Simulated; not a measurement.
# Hypothetical fluorite HfSi2: pressure series

The parent structure is HfSi₂ in the fluorite structure (space group Fm-3m, No. 225; a = 6.183 Å; a hypothetical phase, not in the database extracts checked).

Cell and atoms are relaxed at each pressure.

Computed with PBEsol (PAW, no spin-orbit coupling), earlier PAW set.

Notes on the quantities. enthalpy: H = E + PV relative to the base's energy.

| case | enthalpy | shortest interatomic distance | density |
|---|---|---|---|
| base | – | 2.677 Å | 6.59 g/cm³ |
| pressure −2 GPa | -0.25 eV/atom | 2.698 Å | 6.44 g/cm³ |
| pressure −1 GPa | -0.12 eV/atom | 2.688 Å | 6.52 g/cm³ |
| pressure 3 GPa | +0.36 eV/atom | 2.649 Å | 6.81 g/cm³ |
| pressure 7 GPa | +0.83 eV/atom | 2.616 Å | 7.07 g/cm³ |
| pressure 15 GPa | +1.72 eV/atom | 2.561 Å | 7.54 g/cm³ |
| pressure 30 GPa | +3.26 eV/atom | 2.484 Å | 8.25 g/cm³ |
| pressure 50 GPa | +5.13 eV/atom | 2.409 Å | 9.05 g/cm³ |
| pressure 75 GPa | +7.27 eV/atom | 2.340 Å | 9.88 g/cm³ |
| pressure 100 GPa | +9.25 eV/atom | 2.287 Å | 10.58 g/cm³ |

Load acts through the strain it causes; cell and atoms are relaxed under it. No phonon test of stability was made. Competing high-pressure phases were not computed. The final runs are not spin-polarised.
